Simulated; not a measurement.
Step 2 of the relaxation of B on the C site + 1 H in diamond, charge 0: positions (Å) and forces (eV/Å). These are PBE, PAW (plane waves to 420 eV) values and carry that method's errors. 2×2×2 shifted k-points, no spin polarisation. The relaxation began from host sites, with small random moves. Other starts of this defect can end lower.

```
65
Lattice="7.1431 0.0000 0.0000 0.0000 7.1431 0.0000 0.0000 0.0000 7.1431" Properties=species:S:1:pos:R:3:forces:R:3 pbc="T T T"
B     -0.0315    -0.0222    -0.0348    0.5334   -0.0940    0.6088
C     -0.0029     1.8049     1.7919   -1.8575    0.7133    0.4907
C      0.8932     0.9287     0.8827    1.0327   -0.5900    0.3371
C      0.8907     2.7097     2.6992   -0.1951   -0.3983    0.2396
C      1.7905    -0.0482     1.8083    0.8707    0.1608   -0.5480
C      1.8189     1.7999    -0.0202   -0.3862    0.6143   -0.9151
C      2.7118     0.8883     2.6978   -0.7453   -0.2726   -0.3391
C      2.7035     2.6714     0.8862   -0.1760    1.0554    0.0191
C     -0.0164     0.0073     3.5534    0.5424   -0.8196    0.8147
C     -0.0140     1.7814     5.3394    0.3275    0.1772    0.9918
C      0.8990     0.8853     4.4716   -0.6814    0.5328   -0.8386
C      0.9020     2.7069     6.2482   -0.1515   -0.9774   -0.4355
C      1.7791    -0.0042     5.3084    0.2288    0.0293    2.2265
C      1.8025     1.7951     3.5981   -0.4786   -0.1973   -0.3834
C      2.6986     0.9178     6.2510   -0.5268   -1.2638   -0.5393
C      2.6900     2.6866     4.4720   -0.1364   -0.0656   -0.0947
C      0.0080     3.5767    -0.0187   -0.1073    0.4790    0.8444
C      0.0149     5.3341     1.7946   -1.1497    1.0289   -0.5858
C      0.9042     4.4863     0.9204   -0.0515   -1.0963   -1.3054
C      0.8904     6.2254     2.6668   -0.4669    0.7142    0.6424
C      1.7746     3.5754     1.8030    0.7479    0.2647   -0.5548
C      1.8124     5.3528    -0.0017   -1.0269    0.3130   -0.3460
C      2.6772     4.4671     2.6843   -0.0356   -0.2810   -0.1022
C      2.6864     6.2304     0.8645    0.1186    0.6225    1.0046
C     -0.0046     3.5868     3.5680   -0.2369   -0.2303    0.5045
C     -0.0101     5.3308     5.3570    0.6030    1.4137   -0.4796
C      0.8864     4.4799     4.4524    0.0014   -0.7021    0.4504
C      0.9004     6.2486     6.2410    0.8679   -0.9542   -0.9760
C      1.7992     3.5816     5.3594   -0.2488    0.3043   -0.1374
C      1.7714     5.3584     3.5732    0.5489    0.0772   -0.0297
C      2.6858     4.4752     6.2613    0.3149   -0.4033   -0.3525
C      2.6565     6.2648     4.4638    1.0391   -0.4693   -0.6195
C      3.5805     0.0042     0.0053    0.0023   -0.3180   -0.5148
C      3.5747     1.7870     1.7793    0.7591   -0.4072    0.1869
C      4.4783     0.8758     0.8920   -0.4825    0.8757   -0.0236
C      4.4735     2.6776     2.6797   -0.1675   -0.0273   -0.0872
C      5.3557     0.0251     1.7908    0.1329   -1.9235   -0.1891
C      5.3554     1.7666    -0.0213   -0.2417    1.1623    0.5186
C      6.2501     0.8727     2.6793   -0.0585    1.2159   -0.0771
C      6.2320     2.7017     0.8826    0.9117   -1.0798   -0.3618
C      3.5675    -0.0039     3.5521    0.4682    0.0487    1.2315
C      3.5739     1.7828     5.3563    0.3437    0.7796    0.0642
C      4.4665     0.9072     4.4698   -0.2737   -1.0938   -0.2666
C      4.4716     2.6999     6.2327   -0.3297   -0.9399    0.7999
C      5.3421    -0.0277     5.3455    0.1970    1.7338    0.6108
C      5.3587     1.7910     3.5912    0.0039   -0.3397   -0.8657
C      6.2348     0.8985     6.2702   -0.4369    0.5610   -2.4226
C      6.2426     2.6686     4.4620    0.4281    0.6074   -0.1053
C      3.5883     3.5810     0.0041   -0.3488   -0.2871   -0.4319
C      3.5704     5.3344     1.7762    0.1822    0.8210    0.3257
C      4.4568     4.4627     0.8855    0.6435   -0.1805   -0.0017
C      4.4637     6.2444     2.6935   -0.2840    0.4064   -1.0224
C      5.3662     3.5542     1.7771   -0.4015    1.1608    0.2825
C      5.3513     5.3637    -0.0157    0.4111   -0.5326    0.5674
C      6.2562     4.4792     2.6770   -0.2125   -0.7801    0.0222
C      6.2420     6.2381     0.8825   -0.4945   -0.4887    1.4751
C      3.5729     3.5731     3.5640    0.0502    0.0586    0.2660
C      3.5834     5.3658     5.3587   -0.7915   -0.1253   -0.1857
C      4.4585     4.4635     4.4567    0.1177    0.0649    0.0429
C      4.4757     6.2470     6.2366   -0.6273    0.1007    0.3081
C      5.3467     3.5616     5.3514    0.6805    0.5525   -0.2446
C      5.3449     5.3625     3.5642    0.2914   -0.2138    0.2787
C      6.2686     4.4654     6.2255   -1.0073   -0.3838    0.7671
C      6.2134     6.2531     4.4768    1.3154   -0.4741   -0.8123
H      1.4933     1.5207     1.6007    0.1007   -0.2400    0.2731
```

The cell's energy here lies 1.07 eV above the relaxed end, reached after 14 steps.
